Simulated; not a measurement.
Structures of equal composition on the (111)B surface of zinc-blende GaSb (Sb plane on top): 2x2 Al adatom at H3; 2x2 Al adatom at T4. The slabs share one bottom face, and each structure is named by its start. These are constructed structures in small cells; real faces may alloy, dewet or reconstruct in larger ones, and not all known structures of the face are among them. Slabs of about 15 Å with all that they carry, Fermi-Dirac smearing of 0.025 eV. Bottom of the slabs: H caps. Relaxed from the named starts with such symmetry as they have, on meshes of like density; energies extrapolated to zero smearing; no spin-orbit coupling, no U. Spin-polarised runs, if any, are marked in brackets, and their order is one that fits the cell; the others ran without spin. Where a second, spin-polarised start was run, the lower counts.

Host crystal: zinc-blende GaSb, a metal or without a clear band gap (PBE, scalar-relativistic without spin-orbit coupling).

Calculation: PBE (plane waves to 420 eV, PAW).

Problem. Put the candidates in order of energy per 1x1 cell, lowest first, for PBE.

Solution. 2x2 Al adatom at T4 (0.000 eV, no gap over 0.04 eV on the mesh), 2x2 Al adatom at H3 (0.029 eV, no gap over 0.04 eV on the mesh)
